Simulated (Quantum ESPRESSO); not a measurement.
**How a calculation on SbSeO₅ (P2_12_12_1, 28 atoms in the cell) responds to its settings**

```xyz
28
Lattice="5.2591 0.0000 0.0000 0.0000 9.2854 0.0000 0.0000 0.0000 9.8878" Properties=species:S:1:pos:R:3 pbc="T T T"
Sb     3.2677     3.1600     5.8884
Sb     4.6210     6.1254     0.9445
Sb     0.6381     1.4827     3.9994
Sb     1.9914     7.8027     8.9433
Se     4.7052     0.2179     7.0206
Se     3.1835     9.0675     2.0767
Se     2.0756     4.4248     2.8672
Se     0.5539     4.8606     7.8111
O      1.6690     3.6623     7.3889
O      0.9606     5.6231     2.4450
O      4.2985     0.9804     2.4989
O      3.5901     8.3049     7.4429
O      1.1615     6.4394     7.5040
O      1.4680     2.8460     2.5601
O      3.7911     7.4887     2.3839
O      4.0976     1.7967     7.3278
O      4.3840     4.7902     6.8983
O      3.5047     4.4952     1.9544
O      1.7544     9.1378     2.9895
O      0.8752     0.1475     7.9334
O      5.0223     0.0394     5.3361
O      2.8664     9.2460     0.3922
O      2.3927     4.6033     4.5518
O      0.2369     4.6821     9.4957
O      2.1863     1.6604     5.2006
O      0.4433     7.6250     0.2567
O      4.8158     2.9823     4.6872
O      3.0729     6.3031     9.6311
```

Base run A: PBEsol, GBRV 1.5 ultrasoft (PBESOL) pseudopotentials (Quantum ESPRESSO), self-consistent single point.

Its settings: ecutwfc = 40 Ry; ecutrho = 200 Ry; occupations = smearing; smearing = gauss; degauss = 0.0147 Ry; potentials = {Sb: sb_pbesol_v1.4.uspp.F.UPF, Se: se_pbesol_v1.uspp.F.UPF, O: o_pbesol_v1.2.uspp.F.UPF}; K_POINTS = automatic 3 2 2 0 0 0; conv_thr = 1e-09 Ry.

The starting cell comes from a database of computed structures (which also holds hypothetical and non-ambient phases and stackings), without a prior relaxation at this level. The run gives no clean gap (levels at the Fermi energy touch, overlap or are partly filled at this smearing), which alone does not show that the compound is a metal. All runs are without spin polarisation, although each formula unit has an odd number of electrons; a magnetic state, which could be lower in energy and open a gap, was not tried. Without a gap this mesh is coarse (it stands for a supercell whose shortest vector is 16 Å).

ΔF is the free energy per atom less that of run A. 

Run A gave: pressure (GPa) -2.78; largest force (eV/Å) 0.520; TS (meV/atom) 1.7; k-points 8.

Runs:
- B: degauss, K_POINTS = 0.002205 Ry, automatic 1 1 1 0 0 0
- C: degauss, K_POINTS = 0.0073499 Ry, automatic 1 1 1 0 0 0
- D: degauss, K_POINTS = 0.02205 Ry, automatic 1 1 1 0 0 0

Problem. What does run C change against A?

Solution. The free energy drops by 32.9 meV/atom, the pressure goes from -2.78 to -2.99 GPa and the largest force goes from 0.520 to 0.577 eV/Å.

Problem. What does run B change against A?

Solution. The free energy falls by 32.3 meV/atom, the pressure goes from -2.78 to -3.01 GPa and the largest force goes from 0.520 to 0.656 eV/Å.

| run | ΔF (meV/atom) | pressure (GPa) | largest force (eV/Å) | TS (meV/atom) | k-points |
|---|---|---|---|---|---|
| A | 0.00 | -2.78 | 0.520 | 1.7 | 8 |
| B | -32.3 | -3.01 | 0.656 | 0.0 | 1 |
| C | -32.9 | -2.99 | 0.577 | 1.9 | 1 |
| D | -39.3 | -2.93 | 0.407 | 12.2 | 1 |
